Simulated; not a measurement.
Results of PBE (plane waves, PAW) for polar-o ZrO2 (model structure).

Run with plane-wave cutoff 500 eV, 6×6×6 k mesh, gaussian smearing 0.02 eV, scalar-relativistic PAW data made under PBE.

Cell (relaxed at this level):

```
ZrO2
1.0
    5.09819     0.00000     0.00000
    0.00000     5.12814     0.00000
    0.00000     0.00000     5.32422
Zr O
4 8
Cartesian
  1.35468   1.28192   0.16268
  3.74351   3.84599   5.16153
  3.74351   1.28192   2.82479
  1.35468   3.84599   2.49942
  0.33076   0.53569   1.93997
  4.76743   3.09976   3.38425
  4.76743   0.53569   4.60208
  0.33076   3.09976   0.72214
  2.72491   0.00800   1.20219
  2.37328   2.57208   4.12203
  2.37328   0.00800   3.86430
  2.72491   2.57208   1.45992
```

Task: Predict the band gap.

Result: 
- band gap = 3.86 eV (on the SCF k mesh)

Spin–orbit coupling is not included.

The result took about 7 core-minutes (a rough figure).

A model structure was made by putting elements into a prototype or built by hand; here it ended with the formula and space group of a phase in our tables.
